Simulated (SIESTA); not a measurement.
# Input and output of a self-consistent single point for BaC2S2N2 (C2/c, 14 atoms in the cell) (SIESTA)

Level of theory: SIESTA with GGA PBEsol, numerical atomic orbitals DZP, PseudoDojo PBEsol standard norm-conserving potentials (rewritten from UPF to PSML).

This input was run:

```
# files in the folder: Ba.psml C.psml S.psml N.psml (PseudoDojo PBEsol standard)
SystemName  BaC2(SN)2
SystemLabel bac2(sn)2

NumberOfAtoms                14
NumberOfSpecies              4
%block ChemicalSpeciesLabel
  1 56 Ba
  2 6 C
  3 16 S
  4 7 N
%endblock ChemicalSpeciesLabel
LatticeConstant              1.0 Ang
%block LatticeVectors
     5.295367000   -3.351018000    0.000000000
     5.295367000    3.351018000    0.000000000
    -0.300987000    0.000000000    8.589048000
%endblock LatticeVectors
AtomicCoordinatesFormat      Fractional
%block AtomicCoordinatesAndAtomicSpecies
     0.101270000    0.898730000    0.750000000  1
     0.898730000    0.101270000    0.250000000  1
     0.236420000    0.519500000    0.394970000  2
     0.763580000    0.480500000    0.605030000  2
     0.480500000    0.763580000    0.105030000  2
     0.519500000    0.236420000    0.894970000  2
     0.658030000    0.745430000    0.672420000  3
     0.341970000    0.254570000    0.327580000  3
     0.254570000    0.341970000    0.827580000  3
     0.745430000    0.658030000    0.172420000  3
     0.156920000    0.714300000    0.443180000  4
     0.843080000    0.285700000    0.556820000  4
     0.285700000    0.843080000    0.056820000  4
     0.714300000    0.156920000    0.943180000  4
%endblock AtomicCoordinatesAndAtomicSpecies

XC.functional                GGA
XC.authors                   PBEsol
PAO.BasisSize                DZP
PAO.EnergyShift              0.01 Ry
MeshCutoff                   300 Ry
%block kgrid.MonkhorstPack
    3   0   0  0.0
    0   3   0  0.0
    0   0   2  0.0
%endblock kgrid.MonkhorstPack
OccupationFunction           FD
ElectronicTemperature        10 K

MaxSCFIterations             150
SCF.Mixer.Method             Pulay
SCF.Mixer.Weight             0.2
SCF.Mixer.History            6
SCF.DM.Tolerance             1.0E-05
Diag.ParallelOverK           true
WriteForces                  true
```

The program printed (abridged):

```
reinit: Reading from file input.fdf

reinit: System Name: BaC2(SN)2
reinit: System Label: bac2(sn)2

coor:   Atomic-coordinates input format  =     Fractional

siesta: Atomic coordinates (Bohr) and species
siesta:      9.58021   5.04992  12.17321  1        1
siesta:      9.86460  -5.04992   4.05774  1        2
siesta:      7.33968   1.79261   6.41074  2        3
siesta:     12.10512  -1.79261   9.82021  2        4
siesta:     12.38951   1.79261   1.70474  2        5
siesta:      7.05529  -1.79261  14.52621  2        6
siesta:     13.66167   0.55346  10.91401  3        7
siesta:      5.78313  -0.55346   5.31693  3        8
siesta:      5.49874   0.55346  13.43241  3        9
siesta:     13.94606  -0.55346   2.79854  3       10
siesta:      8.46605   3.52961   7.19323  4       11
siesta:     10.97876  -3.52961   9.03772  4       12
siesta:     11.26315   3.52961   0.92224  4       13
siesta:      8.18165  -3.52961  15.30871  4       14

siesta: System type = bulk

initatomlists: Number of atoms, orbitals, and projectors:     14   174   172

siesta: ******************** Simulation parameters ****************************
redata: Spin configuration                          = none
redata: Time-Reversal Symmetry                      = T
redata: Number of Atomic Species                    =        4
redata: Mesh Cutoff                                 =   300.0000 Ry
redata: Net charge of the system                    =     0.0000 |e|
redata: Min. number of SCF Iter                     =        0
redata: Max. number of SCF Iter                     =      150
redata: SCF convergence failure will abort job
redata: SCF mix quantity                            = Hamiltonian
redata: Mix DM or H after convergence               =   F
redata: Recompute H after scf cycle                 =   F
redata: Mix DM in first SCF step                    =   T
redata: No kicks to SCF
   [... lines left out ...]
diag: Parallel distribution                         =     1 x     1
diag: Used triangular part                          = Lower
diag: Absolute tolerance                            =  0.100E-15
diag: Orthogonalization factor                      =  0.100E-05
diag: Memory factor                                 =  1.0000

superc: Internal auxiliary supercell:     5 x     5 x     3  =      75
superc: Number of atoms, orbitals, and projectors:   1050  13050  12900

                        Single-point calculation

superc: Internal auxiliary supercell:     5 x     5 x     3  =      75
superc: Number of atoms, orbitals, and projectors:   1050  13050  12900

outcell: Unit cell vectors (Ang):
        5.295367   -3.351018    0.000000
        5.295367    3.351018    0.000000
       -0.300987    0.000000    8.589048

outcell: Cell vector modules (Ang)   :    6.266597    6.266597    8.594320
outcell: Cell angles (23,13,12) (deg):     91.6958     91.6958     64.6530
outcell: Cell volume (Ang**3)        :    304.8231
new_DM -- step:     1
Initializing Density Matrix...

Attempting to read DM from file... Failed...
DM filled with atomic data:

InitMesh: MESH = 60 x 60 x 90 = 324000
InitMesh: Mesh cutoff (required, used) =   300.000   303.457 Ry

stepf: Fermi-Dirac step function
        iscf     Eharris(eV)        E_KS(eV)     FreeEng(eV)     dDmax    Ef(eV) dHmax(eV)
   scf:    1    -4482.639177    -4489.103853    -4489.103853  1.728354 -3.339874  9.224415
   scf:    2    -4501.283738    -4497.181193    -4497.181193  0.092119 -3.510991  2.590337
   scf:    3    -4498.077738    -4497.771975    -4497.771975  0.045293 -3.838570  1.271278
   scf:    4    -4498.007272    -4497.915919    -4497.915919  0.059986 -4.299954  0.239102
   scf:    5    -4497.894284    -4497.914665    -4497.914665  0.011287 -4.414299  0.254643
   scf:    6    -4497.930916    -4497.924402    -4497.924402  0.005260 -4.424302  0.089589
   scf:    7    -4497.926822    -4497.926358    -4497.926358  0.002441 -4.445707  0.010446
   scf:    8    -4497.926410    -4497.926392    -4497.926392  0.000547 -4.443780  0.002366
   scf:    9    -4497.926394    -4497.926393    -4497.926393  0.000094 -4.443871  0.001665
   scf:   10    -4497.926394    -4497.926393    -4497.926393  0.000069 -4.443613  0.001133
   scf:   11    -4497.926394    -4497.926394    -4497.926394  0.000087 -4.442974  0.000170
   scf:   12    -4497.926394    -4497.926394    -4497.926394  0.000011 -4.442898  0.000110
   scf:   13    -4497.926394    -4497.926394    -4497.926394  0.000008 -4.442862  0.000046
SCF Convergence by DM+H criterion
max |DM_out - DM_in|         :     0.0000080479
max |H_out - H_in|      (eV) :     0.0000463886
SCF cycle converged after 13 iterations

Using DM_out to compute the final energy and forces

siesta: E_KS(eV) =            -4497.9264

siesta: E_KS - E_eggbox =     -4497.9264

siesta: Atomic forces (eV/Ang):
     1    0.000000   -0.062063   -0.000000
     2   -0.000000    0.062063   -0.000000
     3   -1.227641   -1.899707   -0.831213
     4    1.227641    1.899707    0.831213
     5    1.227641   -1.899707    0.831213
     6   -1.227641    1.899707   -0.831213
     7    1.106970    1.611070    0.746084
     8   -1.106970   -1.611070   -0.746084
     9   -1.106970    1.611070   -0.746084
    10    1.106970   -1.611070    0.746084
    11    2.244022    3.467900    1.558502
    12   -2.244022   -3.467900   -1.558502
    13   -2.244022    3.467900   -1.558502
    14    2.244022   -3.467900    1.558502
   Tot   -0.000000   -0.000000    0.000000
   Max    3.467900
   Res    1.681193    sqrt( Sum f_i^2 / 3N )
   Max    3.467900    constrained

Stress tensor Voigt[x,y,z,yz,xz,xy] (kbar):      -33.73      -96.14      -10.36        0.00      -33.03        0.00
(Free)E + p*V (eV/cell)    -4489.0338
Target enthalpy (eV/cell)    -4497.9264

siesta: Program's energy decomposition (eV):
siesta: Ebs     =     -1136.809152
siesta: Eions   =      7580.352373
siesta: Ena     =      2087.830732
siesta: Ekin    =      1972.140668
siesta: Enl     =       263.700678
siesta: Eso     =         0.000000
siesta: Edftu   =         0.000000
siesta: DEna    =         7.922102
siesta: DUscf   =         3.663692
siesta: DUext   =         0.000000
siesta: Ex      =     -1139.014977
siesta: Ec      =      -113.816915
siesta: Exc     =     -1252.831893
siesta: Eharris =     -4497.926394
siesta: Etot    =     -4497.926394
siesta: FreeEng =     -4497.926394

siesta: Atomic forces (eV/Ang):
siesta:      1    0.000000   -0.062063   -0.000000
siesta:      2   -0.000000    0.062063   -0.000000
siesta:      3   -1.227641   -1.899707   -0.831213
siesta:      4    1.227641    1.899707    0.831213
siesta:      5    1.227641   -1.899707    0.831213
siesta:      6   -1.227641    1.899707   -0.831213
siesta:      7    1.106970    1.611070    0.746084
siesta:      8   -1.106970   -1.611070   -0.746084
siesta:      9   -1.106970    1.611070   -0.746084
siesta:     10    1.106970   -1.611070    0.746084
siesta:     11    2.244022    3.467900    1.558502
siesta:     12   -2.244022   -3.467900   -1.558502
siesta:     13   -2.244022    3.467900   -1.558502
siesta:     14    2.244022   -3.467900    1.558502
siesta: ----------------------------------------
siesta:    Tot   -0.000000   -0.000000    0.000000

siesta: Stress tensor (static) (eV/Ang**3):
siesta:    -0.021050    0.000000   -0.020614
siesta:     0.000000   -0.060003   -0.000000
siesta:    -0.020614    0.000000   -0.006466

siesta: Cell volume =        304.823083 Ang**3

siesta: Pressure (static):
siesta:                Solid            Molecule  Units
siesta:           0.00031773         -0.00008665  Ry/Bohr**3
siesta:           0.02917303         -0.00795593  eV/Ang**3
siesta:          46.74034983        -12.74680988  kBar
```

The run converged in 13 iterations.

The starting cell comes from a database of computed structures (which also holds hypothetical and non-ambient phases and stackings), without a prior relaxation at this level. Its lattice was rescaled by a random factor within 2.5 % of one. Values carry the incompleteness of an atom-centred basis. With a pressure of about 5 GPa the cell is away from its equilibrium volume at this level. Forces in this geometry exceed 1 eV/Å.

Cost on one core of a shared machine: roughly 30 s.
